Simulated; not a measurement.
**LiCl: tensor shear ε_xy = +0.86 %**

Take LiCl in the rock salt structure (space group Fm-3m, No. 225; a = 5.150 Å) as the base. Axes: x, y, z lie along the cube axes.

Modification: tensor shear ε_xy = +0.86 % (engineering shear γ = 0.0172); the atoms relax in the strained cell.

Level of theory: plane-wave PAW DFT at the PBE level (unnamed code 420 eV), spin-orbit coupling left out. k-mesh 11×11×11 (Γ-centred); smearing 0.05 eV (Fermi–Dirac).

| quantity | base | changed | shift |
|---|---|---|---|
| volume per atom | 17.08 Å³ | 17.08 Å³ | 0.00 Å³ |
| space group | Fm-3m (No. 225) | Immm (No. 71) | – |
| energy relative to the base (free energy F) | 0 meV/atom | +0.4 meV/atom | +0.4 meV/atom |
| pressure (mean of the normal stresses, compression positive) | 0.00 GPa | 0.01 GPa | +0.004 GPa |
| band gap | 6.26 eV | 6.21 eV | -0.05 eV |
| gap character | direct at Γ | direct at Γ | – |
| electron mass | 0.47 mₑ (at Γ) | 0.47 mₑ (at Γ) | – |
| valley order (the lowest conduction-band minima on the path, energy above the VBM, named in the base's zone) | Γ 6.26 eV; L along ⟨111⟩ 6.73 eV | Γ 6.21 eV; L along [1-11] 6.64 eV; L along [111] 6.72 eV | – |
| stress (xx, yy, zz, yz, xz, xy; compression positive) | – | (0.01, 0.01, 0.00, 0.00, 0.00, -0.43) GPa | – |

Effective masses come from finite differences of ±0.01 Å⁻¹. No phonon test of stability was made. Labels are those of the standard path for the cell's own space group.
